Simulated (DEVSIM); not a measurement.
System: Ti/ZrO2/n-GaAs capacitor, at 300 K.

| layer (left to right) | material | thickness (nm) | Nd (cm⁻³) |
|---|---|---|---|
| 1 | ZrO2 | 2.70 | - |
| 2 | GaAs | 5300 | 1.5e16 |

Metal gate on the left, work function 4.33 eV. Fixed charge at the semiconductor interface 1.2e11 cm⁻² (in units of +e); no interface traps.

Constants are typed, rounded textbook-type inputs, not results; the design itself was drawn at random and stands for no fabricated device. Values at 300 K.

```tsv
parameter	ZrO2	GaAs
gap (eV)	5.7	1.424
affinity (eV)	2.6	4.07
permittivity	25	12.9
Nc (cm⁻³)	-	4.7e17
Nv (cm⁻³)	-	9e18
```

Simulated with DEVSIM: 1D Poisson equation in equilibrium, Boltzmann statistics, complete ionisation; no quantum confinement or tunnelling. Metal contacts follow the ideal Schottky-Mott rule: no Fermi-level pinning, no interface dipoles.

Task: Give the band bending (positive: bands bend down) and minority sheet density.

Result: 
| Vg (V) | ψs (V) | minority carriers (cm⁻²) |
|---|---|---|
| -1.2 | -1.333 | 1.3e12 |
| -0.9 | -1.059 | < 1e8 |
| -0.6 | -0.761 | < 1e8 |
| -0.3 | -0.463 | < 1e8 |
| 0 | -0.165 | < 1e8 |
